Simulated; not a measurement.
# Sb: element substitutions

The reference is Sb in the A7 type structure (space group R-3m, No. 166; a = 4.328 Å, c = 11.344 Å (hexagonal axes); layered).

Each row replaces one element on all its sites; cell and atoms are relaxed.

Method: r2SCAN+rVV10 (PAW; 500 eV plane waves; no spin-orbit coupling).

```
case     shortest interatomic distance      space group
-------  -----------------------------  ---------------
base                           2.920 Å   R-3m (No. 166)
Sb → P                         2.301 Å   R-3m (No. 166)
Sb → Ga                        2.687 Å   R-3m (No. 166)
Sb → Cu                        2.518 Å  Fm-3m (No. 225)
```

Stability against distortions was not tested. For P in this form, whether it has been made was not checked. All final runs are without spin polarisation. Ga and Cu left the A7 type on relaxing: Ga ended in a simple rhombohedral lattice with one atom per primitive cell (still R-3m), Cu in the face-centred cubic structure. This is not the structure that P has at room temperature and ambient pressure. This is not the structure that Ga has at room temperature and ambient pressure.
